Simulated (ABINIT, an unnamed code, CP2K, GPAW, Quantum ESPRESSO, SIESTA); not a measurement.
# One structure in several programs: ZrPbO3 (P1, 5 atoms in the cell)

Self-consistent single point.

```xyz
5
Lattice="4.2089 0.0000 0.0000 0.0000 4.2089 0.0000 0.0000 0.0000 4.2089" Properties=species:S:1:pos:R:3 pbc="T T T"
Zr    -0.0180     0.0480     0.0172
Pb     2.1589     2.0852     2.1100
O      2.1090     0.0020     0.0158
O     -0.0069     2.0940    -0.0161
O     -0.0341    -0.0202     2.0821
```

All programs got the same cell, k-point mesh and kind of occupations (in the unnamed code's words: kpoints.mp_grid.grid = 5 5 5; scf.occupations.method = fermi_dirac; scf.occupations.width = 0.05 eV); potentials, basis and cutoffs are each program's usual ones.

```json
[
 {"code": "GPAW", "model": "PBEsol, GPAW PAW datasets PBEsol (made by gpaw-setup)", "pressure (GPa)": "–", "largest force (eV/Å)": "0.506", "gap on the mesh (eV)": "2.687", "cutoff": "900 eV"},
 {"code": "ABINIT", "model": "PBEsol, norm-conserving pseudopotentials (PseudoDojo nc-sr-04 PBEsol standard)", "pressure (GPa)": "-7.26", "largest force (eV/Å)": "0.546", "gap on the mesh (eV)": "2.702", "cutoff": "42 Ha"},
 {"code": "unnamed code", "model": "PBEsol, PAW files made with PBE", "pressure (GPa)": "-7.36", "largest force (eV/Å)": "0.543", "gap on the mesh (eV)": "2.700", "cutoff": "default"},
 {"code": "SIESTA", "model": "GGA PBEsol, numerical atomic orbitals TZP, PseudoDojo PBEsol standard norm-conserving potentials (rewritten from UPF to PSML)", "pressure (GPa)": "-6.55", "largest force (eV/Å)": "0.611", "gap on the mesh (eV)": "2.648", "cutoff": "grid 350 Ry"},
 {"code": "CP2K", "model": "PBEsol, GPW, DZVP-MOLOPT-SR-GTH basis, GTH-PBE potentials (GTH_POTENTIALS)", "pressure (GPa)": "-5.64", "largest force (eV/Å)": "–", "gap on the mesh (eV)": "2.626", "cutoff": "grid 500 Ry"},
 {"code": "Quantum ESPRESSO", "model": "PBEsol, GBRV 1.5 ultrasoft (PBESOL) pseudopotentials", "pressure (GPa)": "-7.07", "largest force (eV/Å)": "0.550", "gap on the mesh (eV)": "2.703", "cutoff": "40 Ry"}
]
```

Size of the force on each atom (eV/Å): Sizes of forces hide their directions.

```tsv
code	Zr1	Pb2	O3	O4	O5
GPAW	0.506	0.158	0.232	0.270	0.329
ABINIT	0.546	0.154	0.247	0.307	0.355
unnamed code	0.543	0.154	0.246	0.306	0.353
SIESTA	0.611	0.153	0.272	0.370	0.391
Quantum ESPRESSO	0.550	0.155	0.248	0.311	0.358
```

A dash marks a value that a program does not give, or that is left out as unsure.

Gaps are read on the mesh. Another mesh or the band path gives a smaller gap, so these values are not converged in the mesh.

The spread over the programs that give each value: pressure within 1.72 GPa; largest force within 0.105 eV/Å; gap on the mesh within 0.077 eV.

The starting cell comes from a database of computed structures (which also holds hypothetical and non-ambient phases and stackings), without a prior relaxation at this level. Its atoms were displaced at random from the sites of space group no. 221. On the unnamed code's run: Spin-orbit coupling is off. In the base run, with a pressure of about -7 GPa the cell is away from its equilibrium volume at this level. Another mesh or the band path of this cell gives a smaller gap, so this value is not converged in the mesh.

**Question.** Why do the programs differ, and what cannot be compared?

**Answer.** Differences of this kind can come from the potentials, where these differ, and from what each basis and cutoff leave unconverged. The valence holds different numbers of electrons (GPAW 44, ABINIT 44, the unnamed code 44, SIESTA 44, CP2K 34, Quantum ESPRESSO 44). The zero of total energies and Fermi levels follows the potentials and each program's conventions, so they are not compared here. SIESTA and CP2K use small atom-centred bases, whose incompleteness enters pressures, forces and empty levels differently from a plane-wave cutoff. The unnamed code's pressure is given at a fixed set of plane waves, as the other plane-wave codes print theirs; with its correction for the finite basis it is -7.04 GPa (the shift of 0.31 GPa shows how far the cutoff is from converged). The pressure of GPAW is left out: its cutoff lies under the one at which its stress was checked. In the pressure, CP2K (by 1.62) lies more than 1 GPa from the median of the plane-wave programs.

Left out of this page: FLEUR (stopped by limits of time or memory).

Keys are those of the unnamed code.
